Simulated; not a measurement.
**Converging shifted k-point meshes: SnSe (Pm, 8 atoms in the cell)**

```
SnSe
1.0
   11.62947     0.00000     0.00000
    0.00000     4.11387     0.00000
    0.00000     0.00000     4.68681
Sn Se
4 4
Direct
  0.61879   0.75000   0.38722
  0.38121   0.25000   0.62345
  0.88121   0.25000   0.87655
  0.11879   0.75000   0.12345
  0.14855   0.25000   0.50918
  0.85145   0.75000   0.49082
  0.35145   0.75000   0.00918
  0.64855   0.25000   0.99082
```

Method of the run: PBE (plane waves, PAW).

Base settings: basis.ecutwfc = 420 eV; kpoints.mp_grid.grid = 1 4 3; hamiltonian.xc = pbe; hamiltonian.pseudopotentials = {kind: paw} (the program's default PAW files); scf.occupations.method = fixed.

In this ladder: kpoints.mp_grid.shift = 0.5 0.5 0.5.

Shifted meshes do not hold Γ, so a gap read on them misses any band edge there.

Only quantities that move along the ladder and can be compared are tabulated.

The count of work is k-points × plane waves × bands × iterations; it is no time. Core times come from one kind of shared machine, to one figure; runs under 30 s give none.

The starting cell comes from a database of computed structures (which also holds hypothetical and non-ambient phases and stackings), without a prior relaxation at this level. Its lattice was rescaled by up to half a per cent. One atom was moved a little off its site on purpose. The program's pressure includes its estimate of the finite-basis (Pulay) stress.

```csv
kpoints.mp_grid.grid,free energy less the last step's (meV/atom),pressure (GPa),largest difference of a force vector from the last step's (eV/Å),gap on the mesh (eV),count of work / last,core time / last (rough)
1 2 1,-673.59,-5.03,0.894,3.501,0.0033,–
1 2 2,-36.63,1.03,0.295,2.460,0.0030,–
1 3 2,-36.52,1.23,0.199,2.356,0.0060,–
1 3 3,-47.25,1.00,0.223,2.178,0.012,–
2 4 3,0.06,1.39,0.050,1.628,0.018,–
2 4 4,-2.55,1.34,0.036,1.524,0.024,–
2 5 4,-2.16,1.34,0.025,1.483,0.036,–
2 5 5,-1.70,1.35,0.020,1.452,0.045,–
2 6 5,-2.37,1.35,0.017,1.379,0.045,–
3 6 6,0.23,1.39,0.005,1.193,0.080,0.08
3 7 6,-0.19,1.38,0.003,1.155,0.11,0.10
3 8 7,-0.26,1.38,0.002,1.068,0.13,0.1
3 9 8,-0.33,1.38,0.003,1.030,0.18,0.2
4 9 8,-0.01,1.38,0.000,0.968,0.24,0.2
4 10 9,-0.05,1.38,0.001,0.963,0.27,0.3
4 12 10,-0.05,1.38,0.001,0.909,0.36,0.3
5 13 11,-0.01,1.38,0.000,0.836,0.58,0.6
5 14 13,-0.01,1.38,0.000,0.838,0.69,0.7
6 16 14,0.00,1.38,0.000,0.791,1.0,1
```

Coarsest kpoints.mp_grid.grid that holds the free energy within 5 meV/atom of the last step, with all finer ones: 2 4 3, at 0.018 of the last step's count of work; the step before is off by 47 meV/atom.

Coarsest kpoints.mp_grid.grid that holds the pressure within 0.5 GPa of the last step, with all finer ones: 1 2 2, at 0.0030 of the last step's count of work; the step before is off by 6.4 GPa.

Two neighbours can agree and both be off: 1 2 2 and 1 3 2 differ by 0.11 meV/atom in the free energy, yet lie about 37 meV/atom from the last step.

Left out of this page: 1 run of the series stopped by limits of time or memory.

Keys are those of the program.
